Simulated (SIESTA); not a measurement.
## SIESTA run on KI (Fm-3m, 2 atoms in the cell): self-consistent single point

Level of theory: LDA PW92, numerical atomic orbitals DZP, PseudoDojo LDA standard norm-conserving potentials (rewritten from UPF to PSML) (SIESTA 5.4.2).

The input file:

```
# files in the folder: K.psml I.psml (PseudoDojo LDA standard)
SystemName  KI
SystemLabel ki

NumberOfAtoms                2
NumberOfSpecies              2
%block ChemicalSpeciesLabel
  1 19 K
  2 53 I
%endblock ChemicalSpeciesLabel
LatticeConstant              1.0 Ang
%block LatticeVectors
     0.000000000    3.517325000    3.517325000
     3.517325000    0.000000000    3.517325000
     3.517325000    3.517325000    0.000000000
%endblock LatticeVectors
AtomicCoordinatesFormat      Fractional
%block AtomicCoordinatesAndAtomicSpecies
     0.000000000    0.000000000    0.000000000  1
     0.500000000    0.500000000    0.500000000  2
%endblock AtomicCoordinatesAndAtomicSpecies

XC.functional                LDA
XC.authors                   PW92
PAO.BasisSize                DZP
PAO.EnergyShift              0.01 Ry
MeshCutoff                   300 Ry
%block kgrid.MonkhorstPack
    6   0   0  0.0
    0   6   0  0.0
    0   0   6  0.0
%endblock kgrid.MonkhorstPack
OccupationFunction           FD
ElectronicTemperature        50.0 meV

MaxSCFIterations             150
SCF.Mixer.Method             Broyden
SCF.Mixer.Weight             0.25
SCF.Mixer.History            8
SCF.DM.Tolerance             1.0E-04
Diag.ParallelOverK           true
WriteForces                  true
```

The program printed (abridged):

```
reinit: Reading from file input.fdf

reinit: System Name: KI
reinit: System Label: ki

coor:   Atomic-coordinates input format  =     Fractional

siesta: Atomic coordinates (Bohr) and species
siesta:      0.00000   0.00000   0.00000  1        1
siesta:      6.64678   6.64678   6.64678  2        2

siesta: System type = bulk

initatomlists: Number of atoms, orbitals, and projectors:      2    22    50

siesta: ******************** Simulation parameters ****************************
redata: Spin configuration                          = none
redata: Time-Reversal Symmetry                      = T
redata: Number of Atomic Species                    =        2
redata: Mesh Cutoff                                 =   300.0000 Ry
redata: Net charge of the system                    =     0.0000 |e|
redata: Min. number of SCF Iter                     =        0
redata: Max. number of SCF Iter                     =      150
redata: SCF convergence failure will abort job
redata: SCF mix quantity                            = Hamiltonian
redata: Mix DM or H after convergence               =   F
redata: Recompute H after scf cycle                 =   F
redata: Mix DM in first SCF step                    =   T
redata: No kicks to SCF
redata: DM Mixing Weight for Kicks                  =     0.5000
redata: Require Harris convergence for SCF          =   F
redata: Harris energy tolerance for SCF             =     0.000100 eV
redata: Require DM convergence for SCF              =   T
redata: DM tolerance for SCF                        =     0.000100
redata: Require EDM convergence for SCF             =   F
redata: EDM tolerance for SCF                       =     0.001000 eV
redata: Require H convergence for SCF               =   T
redata: Hamiltonian tolerance for SCF               =     0.001000 eV
redata: Require (free) Energy convergence for SCF   =   F
redata: (free) Energy tolerance for SCF             =     0.000100 eV
redata: Using DFT-D3 dispersion                     =   F
redata: Using Saved Data (generic)                  =   F
redata: Method of Calculation                       = Diagonalization
redata: Electronic Temperature                      =   580.2259 K
redata: Number of TDED substeps                     =        3
redata: Dynamics option                             = Single-point calculation
redata: Save all siesta data in one NC              =   F
redata: ***********************************************************************

%block SCF.Mixers
  Broyden
%endblock SCF.Mixers

%block SCF.Mixer.Broyden
  # Mixing method
  method broyden

  # Mixing options
  weight 0.2500
  weight.linear 0.2500
  weight.prime 0.2500
  history 8
%endblock SCF.Mixer.Broyden

DM_history_depth set to one: no extrapolation allowed by default for geometry relaxation
Size of DM history Fstack: 1
Total number of electrons:    16.000000
Total ionic charge:    16.000000

* ProcessorY, Blocksize:    1  23

* Orbital distribution balance (max,min):    22    22

k-point displ. along   1 input, could be:     0.00    0.50
k-point displ. along   2 input, could be:     0.00    0.50
k-point displ. along   3 input, could be:     0.00    0.50
 Kpoints in:          144 . Kpoints trimmed:          132

siesta: k-grid: Number of k-points = 132
siesta: k-points from Monkhorst-Pack grid
siesta: k-cutoff (effective) =    14.923 Ang
siesta: k-point supercell and displacements
siesta: k-grid:     6     0     0      0.000
siesta: k-grid:     0     6     0      0.000
siesta: k-grid:     0     0     6      0.000

diag: Algorithm                                     = D&C
diag: Parallel over k                               =   F
diag: Use parallel 2D distribution                  =   F
diag: Parallel block-size                           = 23
diag: Parallel distribution                         =     1 x     1
diag: Used triangular part                          = Lower
diag: Absolute tolerance                            =  0.100E-15
diag: Orthogonalization factor                      =  0.100E-05
diag: Memory factor                                 =  1.0000

superc: Internal auxiliary supercell:     7 x     7 x     7  =     343
superc: Number of atoms, orbitals, and projectors:    686   7546  17150

                        Single-point calculation

superc: Internal auxiliary supercell:     7 x     7 x     7  =     343
superc: Number of atoms, orbitals, and projectors:    686   7546  17150

outcell: Unit cell vectors (Ang):
        0.000000    3.517325    3.517325
        3.517325    0.000000    3.517325
        3.517325    3.517325    0.000000

outcell: Cell vector modules (Ang)   :    4.974249    4.974249    4.974249
outcell: Cell angles (23,13,12) (deg):     60.0000     60.0000     60.0000
outcell: Cell volume (Ang**3)        :     87.0297
new_DM -- step:     1
Initializing Density Matrix...

Attempting to read DM from file... Failed...
DM filled with atomic data:

InitMesh: MESH = 48 x 48 x 48 = 110592
InitMesh: Mesh cutoff (required, used) =   300.000   386.030 Ry

stepf: Fermi-Dirac step function

        iscf     Eharris(eV)        E_KS(eV)     FreeEng(eV)     dDmax    Ef(eV) dHmax(eV)
   scf:    1    -1172.519572    -1170.071519    -1170.071519  0.483853 -4.393061  2.361282
   scf:    2    -1170.157753    -1170.115988    -1170.115988  0.036108 -4.846659  1.548942
   scf:    3    -1170.171388    -1170.147327    -1170.147327  0.062830 -4.052428  0.092109
   scf:    4    -1170.147901    -1170.147645    -1170.147645  0.004362 -4.112018  0.024892
   scf:    5    -1170.147698    -1170.147677    -1170.147677  0.001688 -4.115181  0.004567
   scf:    6    -1170.147678    -1170.147677    -1170.147677  0.000208 -4.113463  0.003186
   scf:    7    -1170.147678    -1170.147678    -1170.147678  0.000146 -4.113438  0.002279
   scf:    8    -1170.147678    -1170.147678    -1170.147678  0.000109 -4.113490  0.001604
   scf:    9    -1170.147678    -1170.147678    -1170.147678  0.000079 -4.113527  0.001115
   scf:   10    -1170.147678    -1170.147678    -1170.147678  0.000053 -4.113652  0.000793

SCF Convergence by DM+H criterion
max |DM_out - DM_in|         :     0.0000528539
max |H_out - H_in|      (eV) :     0.0007928474
SCF cycle converged after 10 iterations

Using DM_out to compute the final energy and forces

siesta: E_KS(eV) =            -1170.1477

siesta: E_KS - E_eggbox =     -1170.1477

siesta: Atomic forces (eV/Ang):
     1    0.000000    0.000000    0.000000
     2   -0.000000    0.000000   -0.000000
   Tot    0.000000    0.000000   -0.000000
   Max    0.000000
   Res    0.000000    sqrt( Sum f_i^2 / 3N )
   Max    0.000000    constrained

Stress tensor Voigt[x,y,z,yz,xz,xy] (kbar):       11.63       11.63       11.63       -0.00       -0.00       -0.00
(Free)E + p*V (eV/cell)    -1170.7796
Target enthalpy (eV/cell)    -1170.1477

siesta: Program's energy decomposition (eV):
siesta: Ebs     =      -256.145705
siesta: Eions   =      2147.802934
siesta: Ena     =       702.863122
siesta: Ekin    =       365.351390
siesta: Enl     =       171.702072
siesta: Eso     =         0.000000
siesta: Edftu   =         0.000000
siesta: DEna    =        15.097179
siesta: DUscf   =         0.206653
siesta: DUext   =         0.000000
siesta: Ex      =      -245.453852
siesta: Ec      =       -32.111308
siesta: Exc     =      -277.565160
siesta: Eharris =     -1170.147678
siesta: Etot    =     -1170.147678
siesta: FreeEng =     -1170.147678

siesta: Stress tensor (static) (eV/Ang**3):
siesta:     0.007261   -0.000000   -0.000000
siesta:    -0.000000    0.007261   -0.000000
siesta:    -0.000000   -0.000000    0.007261

siesta: Cell volume =         87.029701 Ang**3

siesta: Pressure (static):
siesta:                Solid            Molecule  Units
siesta:          -0.00007908         -0.00007908  Ry/Bohr**3
siesta:          -0.00726099         -0.00726099  eV/Ang**3
siesta:         -11.63339215        -11.63339215  kBar
```

The run converged in 10 iterations.

The starting cell has typed, rounded lattice constants, without a prior relaxation at this level. Its lattice was rescaled by up to half a per cent. Values carry the incompleteness of an atom-centred basis.
